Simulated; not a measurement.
A bare Pd wire along [100], 9 atoms a period, stretched and compressed along its axis from its relaxed period of 2.687 Å, atoms relaxed at each length.

Level of theory: PBE (plane waves to 420 eV, PAW). Mesh 1×1×16. No spin polarisation, so a magnetic state wasn't tested. Periodic along z alone, with about 11 Å of vacuum beside it. An idealised model, cut from the bulk lattice. It keeps the symmetry and period of its start, so it need not be a minimum against all distortions. Buckling under compression is shut out by symmetry and the short period. Energies are free energies at a Fermi–Dirac width of 0.05 eV, from the unstrained cell.

```json
[
 {"strain (%)": "-3.0", "energy (meV a period)": "+101", "axial force (nN)": "-4.43"},
 {"strain (%)": "-1.5", "energy (meV a period)": "+23", "axial force (nN)": "-1.93"},
 {"strain (%)": "0.0", "energy (meV a period)": "0", "axial force (nN)": "-0.01"},
 {"strain (%)": "+1.5", "energy (meV a period)": "+19", "axial force (nN)": "+1.39"},
 {"strain (%)": "+3.0", "energy (meV a period)": "+67", "axial force (nN)": "+2.42"},
 {"strain (%)": "+6.0", "energy (meV a period)": "+216", "axial force (nN)": "+3.34"}
]
```

The slope of the force at zero strain is 110 nN.
